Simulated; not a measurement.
A self-consistent single point of CdGa₂Te₄ (P1, 7 atoms in the cell) with the unnamed code.

Method: LDA (PW92), default PAW files made with PBE (plane waves; the unnamed code).

The change in words: 1 x 1 x 1 supercell, one Te atom moved by 0.02 angstrom along z. Reference geometry:
```yaml
crystal:
  lattice:
    - [-3.11858, 3.11858, 5.97316]
    - [3.11858, -3.11858, 5.97316]
    - [3.11858, 3.11858, -5.97316]
  atoms:
    - { symbol: Cd, position: [0.00000, 0.00000, 0.00000] }
    - { symbol: Ga, position: [0.25000, 0.75000, 0.50000] }
    - { symbol: Ga, position: [0.50000, 0.50000, 0.00000] }
    - { symbol: Te, position: [0.11797, 0.58953, 0.98194] }
    - { symbol: Te, position: [0.41047, 0.39241, 0.52844] }
    - { symbol: Te, position: [0.60759, 0.13603, 0.01806] }
    - { symbol: Te, position: [0.86397, 0.88203, 0.47156] }
```

Reference input (self-consistent single point, DFT, LDA (PW92), plane waves, default PAW files made with PBE): basis.ecutwfc = 420 eV; kpoints.mp_grid.grid = 4 4 4; hamiltonian.xc = lda; hamiltonian.pseudopotentials = {kind: paw} (the program's default PAW files); scf.occupations.method = fermi_dirac; scf.occupations.width = 0.02 eV. This run's input differs from it in these lines:

Unnamed-code input:
```diff
@@ -13,3 +13,3 @@
     - { symbol: Te, position: [0.607590, 0.136030, 0.018060] }
-    - { symbol: Te, position: [0.863970, 0.882030, 0.471560] }
+    - { symbol: Te, position: [0.865644, 0.883704, 0.471560] }
 basis:
```

Output (repeated stretches shortened):

```
SCF iter   1: F=—  HF=-42842.661044 eV  |F-HF|=—  |Δ(HF+E_count)|=         —  Δρ=5.36e-3  dr2=3.71e-2  ethr=1.77e-3  ⟨swp⟩=6.4  Hψ=8693  notcnv=0  defer=7
all-band conjugate gradients solve this SCF's bands
preconditioner: auto → Resta (q_TF=auto, 2.409 Å⁻¹)
SCF iter   2: F=—  HF=-42842.650013 eV  |F-HF|=—  |Δ(HF+E_count)|=   1.10e-2  Δρ=2.30e-3  dr2=6.35e-3  ethr=3.37e-5  ⟨swp⟩=2.6  Hψ=4999  notcnv=0  defer=142
   [... lines left out ...]
SCF iter   5: F=—  HF=-42842.649170 eV  |F-HF|=—  |Δ(HF+E_count)|=   3.29e-5  Δρ=5.83e-5  dr2=1.01e-5  ethr=6.27e-8  ⟨swp⟩=2.0  Hψ=3348  notcnv=0  defer=142
SCF iter   6: F=—  HF=-42842.649170 eV  |F-HF|=—  |Δ(HF+E_count)|=   5.74e-8  Δρ=2.65e-5  dr2=1.80e-6  ethr=9.15e-9  ⟨swp⟩=2.3  Hψ=3331  notcnv=0  defer=142
SCF iter   7: F=—  HF=-42842.649170 eV  |F-HF|=—  |Δ(HF+E_count)|=   5.29e-7  Δρ=5.47e-6  dr2=1.06e-7  ethr=1.63e-9  ⟨swp⟩=2.0  Hψ=3348  notcnv=0  defer=142
SCF iter   8: F=-42842.649170 eV  HF=-42842.649170 eV  |F-HF|=1.54e-9  |Δ(HF+E_count)|=   5.82e-8  Δρ=1.26e-6  dr2=5.13e-9  ethr=9.09e-11  ⟨swp⟩=10.0  Hψ=9559  notcnv=0
SCF 1 converged in 8 iterations: F = -42842.649170 eV  dr2 = 5.13e-9
Free energy (F): -42842.649170 eV
Internal energy: -42842.649170 eV  (E = F + TS)
E sigma→0 (E₀):  -42842.649170 eV
Fermi energy:    6.791846 eV
--- Forces (eV/Å), atoms counted from 1 ---
  atom   1  Cd    -0.01250156    -0.01745992     0.02175761
  atom   2  Ga    -0.01880633     0.01892191     0.01627183
  atom   3  Ga     0.02594602     0.01859491     0.03707729
  atom   4  Te     0.08371064     0.00150501     0.07291635
  atom   5  Te    -0.00210450    -0.08903632    -0.05635338
  atom   6  Te    -0.08835314     0.01015959     0.07293274
  atom   7  Te     0.01210915     0.05731509    -0.16460269
--- Stress (GPa, compression-positive) ---
       -2.761517      -0.053075      -0.044941
       -0.053075      -2.753497       0.026724
       -0.044941       0.026724      -2.790756
  P = ⅓ Tr σ = -2.7686 GPa (-27.686 kbar)
  The stress holds the Pulay correction. Without it, at fixed plane waves, as pw.x and ABINIT print it: P = -2.7973 GPa
```

The run converged in 8 iterations. Against the reference run the free energy stays essentially unchanged (within 1 meV/atom), the pressure hardly changes (-2.74 to -2.77 GPa), the largest force goes from 0.106 to 0.175 eV/Å and the gap on the mesh goes from 0.934 to 0.923 eV.

The starting cell comes from a database of computed structures (which also holds hypothetical and non-ambient phases and stackings), without a prior relaxation at this level. Its lattice was rescaled by up to half a per cent. For this run, on top of that: 1 x 1 x 1 supercell, one Te atom moved by 0.02 angstrom along z. Spin-orbit coupling is off. The unnamed code's pressure includes its estimate of the finite-basis (Pulay) stress.

Cost on one core of a shared machine: roughly 50 s.
